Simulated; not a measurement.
The parent structure is AlP in the zinc blende structure (space group F-43m, No. 216; a = 5.479 Å).

Computed with DFT with r2SCAN, PAW potentials and a 500 eV plane-wave cutoff, without spin-orbit coupling.

One change was made to it. Results:

The gap character remains indirect, Γ → X; the smallest direct gap grows by 0.09 eV (3.91 eV → 4.00 eV); the band gap shrinks by 0.02 eV (1.93 eV → 1.91 eV).

### Question
What was done to the base?
A. pressure 9 GPa
B. pressure 0.9 GPa
C. pressure 4.5 GPa

### Answer
B, pressure 0.9 GPa. For comparison, the band gap in the other runs: pressure 4.5 GPa gives 1.84 eV; pressure 9 GPa gives 1.76 eV.

Load acts through the strain it causes; cell and atoms are relaxed under it. Stability against distortions was not tested. Tetrahedral semiconductors of this kind turn to denser phases somewhere between about 1 and 50 GPa; those were not computed, so compressed cells here can lie past the real transition.
